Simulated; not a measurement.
Base system: PbTiO₃ (space group P4mm, No. 99; a = 3.842 Å, c = 4.487 Å).

Level of theory: r2SCAN, PAW, 500 eV (without spin-orbit coupling).

One change was made to it. Results:

The lattice parameter a shrinks by 0.008 Å (3.842 Å → 3.834 Å); the c/a ratio rises by 0.035, from 1.168 to 1.203; the width of the top valence band falls by 0.024 eV to 1.58 eV.

### Question
Which of these changes matches the shifts?
A. pressure 7 GPa
B. pressure 15 GPa
C. pressure −2 GPa
D. pressure −1 GPa
E. pressure 30 GPa

### Answer
D, pressure −1 GPa. For comparison, the c/a ratio in the other runs: pressure 7 GPa gives 1.035; pressure 30 GPa gives 1.002; pressure 15 GPa gives 1.014; pressure −2 GPa gives 1.233.

With Pb present, leaving out spin-orbit coupling can change the band edges. The levels and masses belong to the bands next to the band gap. Load acts through the strain it causes; cell and atoms are relaxed under it. Whether these cells are dynamically stable was not tested. Competing high-pressure phases were not computed. The final runs are not spin-polarised.
